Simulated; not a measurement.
Consider a (110) superlattice of 1 layers of SiC and 5 of GaN (both in the zinc blende type), in-plane lattice that of GaN; the cell holds Si1C1Ga5N5 (GaN held in this type, which need not be the stable form).

Method: PBE (plane waves to 420 eV, PAW). Spin–orbit coupling is left out; PBE gaps are too small against experiment. Its k-point mesh 7×5×3, Fermi–Dirac width 0.01 eV.

Problem. Predict its period and gap.

Solution. 
```
Item                                                                                    Value
----------------------------------------------------------------------  ---------------------
period                                                                                 9.53 Å
in-plane lattice vector                                                               3.216 Å
strain of bulk SiC held on this lattice, in plane and along the normal  +3.85 %, then -0.88 %
PBE gap of the superlattice over the mesh and listed points off it                    1.84 eV
```
